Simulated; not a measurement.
Consider Mo in the bcc (W type) structure (space group Im-3m, No. 229; a = 3.161 Å; relaxed with 0.1 eV smearing). Axes: x, y, z lie along the cube axes.

All numbers come from DFT with PBE, PAW potentials and a 420 eV plane-wave cutoff, spin-orbit coupling left out.

Base values:

```
Item                             Value
-----------------------------  -------
Shortest interatomic distance  2.738 Å
```

Perturbation: the cell is compressed by 1.50 % along z with no lateral relaxation, atoms relaxed at fixed cell.

Problem. Estimate the effect on the stress.

Solution. The stress (xx, yy, zz, yz, xz, xy; compression positive) is (2.5, 2.5, 7.2, 0.0, 0.0, 0.0) GPa.

Problem. How does this affect the energy relative to the base?

Solution. The energy grows by 5.3 meV/atom.

Problem. Estimate the effect on the shortest interatomic distance.

Solution. The shortest interatomic distance falls by 0.014 Å (2.738 Å → 2.724 Å).

The cells carry an imposed strain or load. Stability against distortions was not tested. All final runs are without spin polarisation.
